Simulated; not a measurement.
**Several settings converged on ZrO₂ (I4mm, 3 atoms in the cell)**

```
ZrO2
1.0
    0.00000     2.55773     2.55773
    2.55773     0.00000     2.55773
    2.55773     2.55773     0.00000
Zr O
1 2
Cartesian
  0.00000   0.00000   0.05000
  1.27886   1.27886   1.27886
  3.83659   3.83659   3.83659
```

Base method: PBE, PAW files (plane waves).

Base settings: basis.ecutwfc = 420 eV; kpoints.mp_grid.grid = 8 8 8; hamiltonian.xc = pbe; hamiltonian.pseudopotentials = {kind: paw} (the program's default PAW files); scf.occupations.method = fermi_dirac; scf.occupations.width = 0.01 eV.

The count of work is k-points × plane waves × bands × iterations; it is no time. 

**The cutoff for other potential files**

Level: DFT, PBE, plane waves, harder PAW files (source: dft).

In this ladder: hamiltonian.pseudopotentials = {kind: paw, source: dft}.

The second cell is the first with its lattice scaled by 0.98.

The mesh stays at the base's, so the ladder's end is converged at best in this setting alone.

The first pressure column holds the program's estimate of the finite-basis (Pulay) stress, which hides part of the cutoff error; the other is without it.

Only quantities that move along the ladder and can be compared are tabulated.

| basis.ecutwfc | free energy less the last step's (meV/atom) | energy of the compressed cell less the first (meV/atom) | pressure (GPa) | pressure without the Pulay estimate (GPa) | largest difference of a force vector from the last step's (eV/Å) | count of work / last |
|---|---|---|---|---|---|---|
| 420 eV | 1266.62 | 52.60 | 3.22 | -67.40 | 0.024 | 0.093 |
| 510 eV | 356.81 | 32.76 | 0.18 | -25.30 | 0.001 | 0.13 |
| 650 eV | 36.74 | 33.32 | 0.38 | -3.82 | 0.001 | 0.20 |
| 790 eV | 2.12 | 32.93 | 0.30 | -0.05 | 0.000 | 0.28 |
| 930 eV | 0.40 | 32.94 | 0.31 | 0.30 | 0.000 | 0.35 |
| 1115 eV | 0.25 | 32.94 | 0.31 | 0.30 | 0.000 | 0.45 |
| 1395 eV | 0.14 | 32.94 | 0.31 | 0.30 | 0.000 | 0.63 |
| 1860 eV | 0.00 | 32.94 | 0.31 | 0.31 | 0.000 | 1.0 |

Coarsest basis.ecutwfc that holds the forces within 0.01 eV/Å of the last step, with all finer ones: 510 eV, at 0.13 of the last step's count of work; the step before is off by 0.024 eV/Å.

Coarsest basis.ecutwfc that holds the energy of the compressed cell less the first within 0.5 meV/atom of the last step, with all finer ones: 510 eV, at 0.13 of the last step's count of work; the step before is off by 20 meV/atom.

Coarsest basis.ecutwfc that holds the free energy within 5 meV/atom of the last step, with all finer ones: 790 eV, at 0.28 of the last step's count of work; the step before is off by 37 meV/atom.

The energy difference between the two cells stays within 1 meV/atom of the last step's from 510 eV on, the total only from 930 eV on: much of the error is common to both cells and cancels.

At the lowest cutoff the pressure without the Pulay estimate lies 67.7 GPa under the last step's, the usual sign of Pulay stress in an incomplete plane-wave basis.

**The density cutoff**

The second cell is the first with its lattice scaled by 0.98.

The mesh stays at the base's, so the ladder's end is converged at best in this setting alone.

Only quantities that move along the ladder and can be compared are tabulated.

| basis.ecutrho_ratio | free energy less the last step's (meV/atom) | energy of the compressed cell less the first (meV/atom) | pressure (GPa) |
|---|---|---|---|
| 2 | -3.22 | 33.81 | 0.87 |
| 3 | 0.06 | 33.03 | 0.31 |
| 4 | 0.01 | 32.99 | 0.31 |
| 5 | 0.01 | 32.99 | 0.31 |
| 6 | 0.00 | 32.99 | 0.31 |
| 8 | 0.00 | 32.99 | 0.31 |
| 10 | 0.00 | 32.99 | 0.31 |
| 12 | 0.00 | 32.99 | 0.31 |
| 16 | 0.00 | 32.99 | 0.31 |

Coarsest basis.ecutrho_ratio that holds the pressure within 0.05 GPa of the last step, with all finer ones: 3; the step before is off by 0.55 GPa.

Coarsest basis.ecutrho_ratio that holds the free energy within 1 meV/atom of the last step, with all finer ones: 3; the step before is off by 3.2 meV/atom.

Coarsest basis.ecutrho_ratio that holds the energy of the compressed cell less the first within 0.5 meV/atom of the last step, with all finer ones: 3; the step before is off by 0.82 meV/atom.

The energy difference between the two cells stays within 1 meV/atom of the last step's from 2 on, the total only from 3 on: much of the error is common to both cells and cancels.

On the base run: the starting cell has typed, rounded lattice constants, without a prior relaxation at this level. Its lattice was rescaled by up to half a per cent. One atom was moved a little off its site on purpose.

Keys are those of the program.
